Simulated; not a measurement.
Input:

```
V2CGe
1.0
    2.96989     0.00000     0.00000
   -1.48494     2.57200     0.00000
    0.00000     0.00000    12.07440
V Ge C
4 2 2
Direct
  0.66667   0.33333   0.58818
  0.33333   0.66667   0.41182
  0.33333   0.66667   0.08818
  0.66667   0.33333   0.91182
  0.66667   0.33333   0.25000
  0.33333   0.66667   0.75000
  0.00000   0.00000   0.50000
  0.00000   0.00000   0.00000
```

All values below come from PBEsol, DFPT electron-phonon coupling, linearised Boltzmann equation (plane waves, PAW, scalar-relativistic). How the cell was made: relaxed with this functional, without spin-orbit coupling.

Q: What phonon-limited resistivity does this give at 300 K?

A: 21 (x), 21 (y), 30 (z) μΩ·cm.

Q: And the electrons' mean free path at that temperature?

A: 5.1 (x), 5.1 (y), 4.5 (z) nm, weighted by the current that each state carries. Wires not much wider than this gain resistivity from their walls.

A metal at this level (no band gap). Only scattering by harmonic phonons is included (no impurities, grain boundaries, electron-electron scattering or thermal expansion). Spin-orbit coupling is left out. Halving the electron mesh (32x32x8) moves the resistivity by up to 1 % at 300 K, the mean free path by up to 3 %. Smearing 0.20 eV; phonons on a 5x5x2 q mesh, which this run doesn't test.

Computed structure with no diffraction record at hand here (it may be known, metastable or hypothetical): V2GeC (P6_3/mmc). Treated as nonmagnetic (a ferromagnetic start lost its moment, other orders weren't tried): V2GeC (P6_3/mmc).
